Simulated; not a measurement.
This concerns the formation energy of Si3N4 (Fd-3m) from the elements. Reaction: 3 Si (diamond) + 2 N2 (gas) → Si3N4 (Fd-3m). A negative value means that the right-hand side lies lower. The value is per atom of the solid.

Si3N4 (Fd-3m), 14 atoms in the cell; this is a structure built by hand that this text hasn't matched to a measured one, k-point mesh 8×8×8 on the run's own vectors.
```xyz
14
Lattice="0.0000 3.8943 3.8943 3.8943 0.0000 3.8943 3.8943 3.8943 0.0000" Properties=species:S:1:pos:R:3 pbc="T T T"
Si     0.9736     0.9736     0.9736
Si     2.9207     0.9736     2.9207
Si     2.9207     2.9207     0.9736
Si     0.9736     2.9207     2.9207
Si     5.8414     5.8414     5.8414
Si     3.8943     3.8943     3.8943
N      2.8626     2.8626     2.8626
N      4.9259     2.8626     4.9259
N      4.9259     4.9259     2.8626
N      2.8626     4.9259     4.9259
N      6.8731     6.8731     6.8731
N      4.8098     6.8731     4.8098
N      4.8098     4.8098     6.8731
N      6.8731     4.8098     4.8098
```

Si (diamond, Fd-3m), 2 atoms in the cell, k-point mesh 10×10×10 on the run's own vectors. Conventional cell: a = b = c = 5.4697 Å, α = β = γ = 90.00°.

An isolated N2 molecule (singlet) in a box of 11 × 11 × 13 Å.

All numbers come from an electronic-structure code, plane waves with PAW, its PAW set soft_1, cutoff 420 eV. The structures are at rest with PBE; other levels are single points on them. HSE06 runs on coarser k-point meshes, mended by the PBE difference between the two meshes. Neutral cells; Fermi-Dirac smearing of at most 0.05 eV in the solids, energies taken to zero width. The lattices are those relaxed with PBE, so at other levels the solids can be strained, which adds to the spread. A dispersion term (D3(BJ), or D4 for r2SCAN) was computed beside these levels and is taken off wherever the name lacks it. Nuclei at rest; no vibrational terms. Cells are local rest points, mostly with their start's symmetry.

Question: Give the value at the level PBE.

Answer: -0.91 eV/atom, for 3 Si (diamond) + 2 N2 (gas) → Si3N4 (Fd-3m).

Question: How does the value move with the functional?

Answer: 
```tsv
Level	value (eV/atom)	less PBE
HSE06	-1.04	-0.13
```

The levels span 0.13 eV/atom, from HSE06 (-1.04) to PBE (-0.91).
